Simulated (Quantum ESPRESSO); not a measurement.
A self-consistent single point of HfSiO4 (I4_1/amd, 12 atoms in the cell) with Quantum ESPRESSO

Method: PBE, PseudoDojo standard norm-conserving (PBE) pseudopotentials (plane waves; Quantum ESPRESSO).

Input:

```fortran
&control
 calculation = 'scf'
 prefix = 'run'
 outdir = './out'
 pseudo_dir = './'
 tprnfor = .true.
 tstress = .true.
/
&system
 ibrav = 0
 nat = 12
 ntyp = 3
 ecutwfc = 85
 occupations = 'smearing'
 smearing = 'gauss'
 degauss = 0.0036749
/
&electrons
 conv_thr = 1e-10
 mixing_beta = 0.3
/
ATOMIC_SPECIES
Hf   178.4900  Hf.upf
Si    28.0850  Si.upf
O     15.9990  O.upf
CELL_PARAMETERS angstrom
  -3.197404000     3.197404000     2.910075000
   3.197404000    -3.197404000     2.910075000
   3.197404000     3.197404000    -2.910075000
ATOMIC_POSITIONS alat
Hf    0.000000000    0.000000000    0.000000000
Hf    0.000000000    0.594611773    0.270589024
Si    0.594611773    0.000000000    0.270589024
Si    0.000000000    0.000000000    0.541178048
O     0.594611773    0.374474602   -0.195689982
O     0.814748943    0.000000000    0.074899042
O     0.000000000    0.220137171    0.345488066
O     0.374474602    0.000000000    0.074899042
O     0.594611773    0.220137171    0.466279006
O     0.220137171    0.000000000    0.736868030
O     0.594611773   -0.220137171    0.466279006
O     0.374474602    0.594611773    0.195689982
K_POINTS automatic
4 4 4  0 0 0
```

The program printed (abridged):

```
     Message from routine setup:
     using ibrav=0 with symmetry is DISCOURAGED, use correct ibrav instead
     G-vector sticks info
     --------------------
     sticks:   dense  smooth     PW     G-vecs:    dense   smooth      PW
     Sum        2543    2543    771                85081    85081   14209

     bravais-lattice index     =            0
     lattice parameter (alat)  =      10.1616  a.u.
     unit-cell volume          =     803.0744 (a.u.)^3
     number of atoms/cell      =           12
     number of atomic types    =            3
     number of electrons       =        80.00
     number of Kohn-Sham states=           48
     kinetic-energy cutoff     =      85.0000  Ry
     charge density cutoff     =     340.0000  Ry
     scf convergence threshold =      1.0E-10
     mixing beta               =       0.3000
     number of iterations used =            8  plain     mixing
     Exchange-correlation= PBE
                           (   1   4   3   4   0   0   0)

     crystal axes: (cart. coord. in units of alat)
               a(1) = (  -0.594612   0.594612   0.541178 )
               a(2) = (   0.594612  -0.594612   0.541178 )
               a(3) = (   0.594612   0.594612  -0.541178 )

     reciprocal axes: (cart. coord. in units 2 pi/alat)
               b(1) = (  0.000000  0.840885  0.923910 )
               b(2) = (  0.840885  0.000000  0.923910 )
               b(3) = (  0.840885  0.840885  0.000000 )

     ./Hf.upf
     Pseudo is Norm-conserving + core correction, Zval = 12.0
     Using radial grid of 1656 points,  8 beta functions with:

     ./Si.upf
     Pseudo is Norm-conserving + core correction, Zval =  4.0
     Using radial grid of 1510 points,  6 beta functions with:

     ./O.upf
     Pseudo is Norm-conserving + core correction, Zval =  6.0
     Using radial grid of  936 points,  5 beta functions with:

     atomic species   valence    mass     pseudopotential
     Hf               12.00   178.49000     Hf( 1.00)
     Si                4.00    28.08500     Si( 1.00)
     O                 6.00    15.99900     O ( 1.00)

     16 Sym. Ops., with inversion, found ( 8 have fractional translation)

   Cartesian axes

     site n.     atom                  positions (alat units)
         1        Hf     tau(   1) = (   0.0000000   0.0000000   0.0000000  )
         2        Hf     tau(   2) = (   0.0000000   0.5946118   0.2705890  )
         3        Si     tau(   3) = (   0.5946118   0.0000000   0.2705890  )
         4        Si     tau(   4) = (   0.0000000   0.0000000   0.5411780  )
         5        O      tau(   5) = (   0.5946118   0.3744746  -0.1956900  )
         6        O      tau(   6) = (   0.8147489   0.0000000   0.0748990  )
         7        O      tau(   7) = (   0.0000000   0.2201372   0.3454881  )
         8        O      tau(   8) = (   0.3744746   0.0000000   0.0748990  )
         9        O      tau(   9) = (   0.5946118   0.2201372   0.4662790  )
        10        O      tau(  10) = (   0.2201372   0.0000000   0.7368680  )
        11        O      tau(  11) = (   0.5946118  -0.2201372   0.4662790  )
        12        O      tau(  12) = (   0.3744746   0.5946118   0.1956900  )

     number of k points=    13  Gaussian smearing, width (Ry)=  0.0037
                       cart. coord. in units 2pi/alat
        k(    1) = (   0.0000000   0.0000000   0.0000000), wk =   0.0312500
        k(    2) = (   0.2102212   0.2102212   0.0000000), wk =   0.1250000
        k(    3) = (  -0.4204424  -0.4204424   0.0000000), wk =   0.0625000
        k(    4) = (   0.2102212   0.0000000   0.2309776), wk =   0.2500000
        k(    5) = (   0.4204424   0.2102212   0.2309776), wk =   0.5000000
        k(    6) = (  -0.4204424   0.0000000  -0.4619552), wk =   0.1250000
        k(    7) = (  -0.2102212   0.2102212  -0.4619552), wk =   0.2500000
        k(    8) = (   0.4204424   0.4204424   0.4619552), wk =   0.0625000
        k(    9) = (   0.0000000   0.0000000   0.4619552), wk =   0.0625000
        k(   10) = (  -0.8408848  -0.2102212  -0.2309776), wk =   0.2500000
        k(   11) = (   0.0000000   0.4204424   0.0000000), wk =   0.1250000
        k(   12) = (  -0.6306636  -0.2102212   0.0000000), wk =   0.1250000
        k(   13) = (  -0.8408848  -0.8408848  -0.9239104), wk =   0.0312500

     Dense  grid:    85081 G-vectors     FFT dimensions: (  60,  60,  60)

     Initial potential from superposition of free atoms

     starting charge      79.9950, renormalised to      80.0000

     Self-consistent Calculation

     iteration #  1     ecut=    85.00 Ry     beta= 0.30
     Davidson diagonalization with overlap
     ethr =  1.00E-02,  avg # of iterations =  2.0

     total energy              =    -508.22382284 Ry
     estimated scf accuracy    <       3.40632417 Ry

     iteration #  2     ecut=    85.00 Ry     beta= 0.30
     Davidson diagonalization with overlap
     ethr =  4.26E-03,  avg # of iterations =  2.0

     total energy              =    -508.55056674 Ry
     estimated scf accuracy    <       0.28084030 Ry

     iteration #  3     ecut=    85.00 Ry     beta= 0.30
     Davidson diagonalization with overlap
     ethr =  3.51E-04,  avg # of iterations =  4.5

     total energy              =    -508.60794772 Ry
     estimated scf accuracy    <       0.04495938 Ry

   [... 8 blocks of this kind left out ...]

     iteration # 12     ecut=    85.00 Ry     beta= 0.30
     Davidson diagonalization with overlap
     ethr =  1.07E-10,  avg # of iterations =  2.5

     total energy              =    -508.61358849 Ry
     estimated scf accuracy    <          3.2E-09 Ry

     iteration # 13     ecut=    85.00 Ry     beta= 0.30
     Davidson diagonalization with overlap
     ethr =  3.99E-12,  avg # of iterations =  3.5

     End of self-consistent calculation

          k = 0.0000 0.0000 0.0000 ( 10537 PWs)   bands (ev):

   -50.5714 -50.5578 -19.5420 -19.5420 -19.4163 -19.3942 -19.2783 -19.2783
   -10.2760  -9.0738  -8.1724  -7.9971  -7.4946  -7.4946  -7.3467  -7.3467
     1.3502   3.1130   3.1717   3.5970   3.5970   4.5065   4.7599   4.7839
     5.8727   6.1473   6.1473   6.1617   6.7831   6.7831   7.6049   7.6049
     8.4217   8.4217   8.4405   8.6647   8.6931   8.7805   8.7805   9.3043
    15.6840  15.9393  16.2069  16.2069  16.2356  17.1277  17.2676  17.2676

          k = 0.2102 0.2102 0.0000 ( 10633 PWs)   bands (ev):

   -50.5694 -50.5598 -19.5509 -19.5073 -19.4494 -19.3654 -19.3213 -19.2646
   -10.0167  -9.1094  -8.0574  -7.9415  -7.6461  -7.6037  -7.5855  -7.4703
     1.8985   3.4300   3.5953   3.6539   3.6562   5.0126   5.0489   5.0715
     5.2479   5.2615   6.2088   6.3374   6.4917   6.8580   7.4530   7.7896
     8.0526   8.2214   8.2548   8.3775   8.3853   8.5846   8.6884   9.0335
    15.4360  15.4392  16.0947  16.1554  16.9861  17.0899  17.1896  17.7885

   [... 11 blocks of this kind left out ...]

     the Fermi energy is    10.1788 ev

!    total energy              =    -508.61358849 Ry
     estimated scf accuracy    <          7.3E-11 Ry
     smearing contrib. (-TS)   =      -0.00000000 Ry
     internal energy E=F+TS    =    -508.61358849 Ry

     The total energy is F=E-TS. E is the sum of the following terms:
     one-electron contribution =    -109.32022669 Ry
     hartree contribution      =     105.08778871 Ry
     xc contribution           =    -132.15122009 Ry
     ewald contribution        =    -372.22993042 Ry

     convergence has been achieved in  13 iterations

     Forces acting on atoms (cartesian axes, Ry/au):

     atom    1 type  1   force =    -0.00000000   -0.00000000   -0.00000000
     atom    2 type  1   force =     0.00000000    0.00000000    0.00000000
     atom    3 type  2   force =     0.00000000    0.00000000    0.00000000
     atom    4 type  2   force =     0.00000000    0.00000000    0.00000000
     atom    5 type  3   force =     0.00000000   -0.02703971   -0.01251535
     atom    6 type  3   force =     0.02703971   -0.00000000   -0.01251535
     atom    7 type  3   force =    -0.00000000    0.02703971   -0.01251535
     atom    8 type  3   force =    -0.02703971    0.00000000   -0.01251535
     atom    9 type  3   force =     0.00000000    0.02703971    0.01251535
     atom   10 type  3   force =     0.02703971    0.00000000    0.01251535
     atom   11 type  3   force =     0.00000000   -0.02703971    0.01251535
     atom   12 type  3   force =    -0.02703971    0.00000000    0.01251535

     Total force =     0.084275     Total SCF correction =     0.000031

          total   stress  (Ry/bohr**3)                   (kbar)     P=      289.85
   0.00189243   0.00000000   0.00000000          278.39        0.00        0.00
   0.00000000   0.00189243   0.00000000            0.00      278.39        0.00
   0.00000000   0.00000000   0.00212624            0.00        0.00      312.78

   JOB DONE.
```

The run converged in 13 iterations.

The starting cell comes from a database of computed structures (which also holds hypothetical and non-ambient phases and stackings), without a prior relaxation at this level. Its lattice was rescaled by a random factor within 2.5 % of one. With a pressure of about 29 GPa the cell is away from its equilibrium volume at this level.

Cost on one core of a shared machine: roughly 2 min.
